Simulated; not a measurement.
Three (110) junctions of the zinc blende or diamond type, all on the lattice of Ge.

Plane-wave PAW runs of the program at 420 eV without spin–orbit coupling: superlattices relaxed at PBE give the line-up of the potential, and HSE06 the edges of the strained bulks, on coarser meshes and at the points of PBE's edges. Conduction edges are the lowest valleys, and lattices are PBE's, which mostly lie over measured ones. Materials are held in the type named, stable or not, and perovskites are cubic and untilted by symmetry.

| junction | valence offset (eV) | conduction offset (eV) |
|---|---|---|
| InP less AlAs | +0.28 | -0.59 |
| MgSe less InP | -1.46 | +0.71 |

**Question.** What does the direct junction give for MgSe less AlAs, and how well does transitivity hold?

**Answer.** Valence -1.38 eV and conduction -0.08 eV. The two steps sum to -1.18 eV for the valence edge, so the direct junction departs by -0.20 eV. The bulk edges cancel in the sum, so the departure lies in the three line-ups (interface dipoles, layer thickness, mesh).
